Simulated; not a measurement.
A structure of (Ta,Nb)ON alloy cell NbTa3N4O4 (baddeleyite start) off equilibrium:

```yaml
crystal:
  lattice:
    - [4.15200, -0.00035, 5.17513]
    - [-5.02339, 5.08045, -0.00065]
    - [-5.02202, -5.07909, -0.00108]
  atoms:
    - { symbol: Ta, position: [0.71559, 0.94007, 0.48379] }
    - { symbol: Nb, position: [0.71886, 0.43818, 0.98392] }
    - { symbol: Ta, position: [0.28495, 0.56162, 0.01434] }
    - { symbol: Ta, position: [0.28368, 0.06051, 0.51495] }
    - { symbol: Ta, position: [0.78360, 0.01528, 0.06084] }
    - { symbol: Nb, position: [0.78115, 0.51644, 0.56071] }
    - { symbol: Ta, position: [0.21416, 0.48412, 0.43839] }
    - { symbol: Ta, position: [0.21717, 0.98644, 0.93924] }
    - { symbol: N, position: [0.96883, 0.13413, 0.38737] }
    - { symbol: N, position: [0.97301, 0.63657, 0.88837] }
    - { symbol: N, position: [0.03041, 0.36687, 0.11015] }
    - { symbol: N, position: [0.03175, 0.86956, 0.61216] }
    - { symbol: N, position: [0.52811, 0.61338, 0.36530] }
    - { symbol: N, position: [0.52993, 0.10999, 0.86491] }
    - { symbol: N, position: [0.46967, 0.88944, 0.13343] }
    - { symbol: N, position: [0.46858, 0.38770, 0.63145] }
    - { symbol: O, position: [0.34311, 0.80470, 0.47512] }
    - { symbol: O, position: [0.34429, 0.30484, 0.97758] }
    - { symbol: O, position: [0.65695, 0.69623, 0.02700] }
    - { symbol: O, position: [0.65519, 0.19135, 0.52807] }
    - { symbol: O, position: [0.15841, 0.52324, 0.69605] }
    - { symbol: O, position: [0.15444, 0.02424, 0.19457] }
    - { symbol: O, position: [0.84396, 0.97308, 0.80531] }
    - { symbol: O, position: [0.84421, 0.47201, 0.30698] }
```

Calculation: PBE (plane waves to 420 eV, PAW). Spin–orbit coupling is left out; the runs are not spin-polarised. Its k-point mesh 4×4×4, Fermi–Dirac width 0.01 eV.

Problem. What forces act on the atoms (eV/Å, in the order given), and what is the pressure?

Solution. 
```csv
atom,Fx,Fy,Fz
Ta1,-0.133,-0.104,0.302
Nb2,-0.155,-0.015,0.132
Ta3,0.107,0.104,-0.162
Ta4,0.151,0.102,-0.191
Ta5,0.174,-0.054,-0.138
Nb6,0.148,-0.052,-0.177
Ta7,-0.123,0.076,0.201
Ta8,-0.144,0.070,0.137
N9,-0.152,-0.147,0.431
N10,-0.033,-0.294,-0.041
N11,0.144,0.108,-0.425
N12,0.205,0.021,-0.585
N13,0.282,-0.431,-0.141
N14,-0.106,0.044,-0.260
N15,-0.123,0.122,0.390
N16,-0.212,0.069,0.542
O17,-0.023,-0.120,0.020
O18,0.045,-0.052,0.156
O19,0.210,-0.017,-0.113
O20,-0.171,0.381,-0.040
O21,-0.060,-0.061,-0.154
O22,0.057,-0.096,-0.015
O23,-0.088,0.107,0.083
O24,0.001,0.238,0.047
```

Pressure: -2.32 GPa.
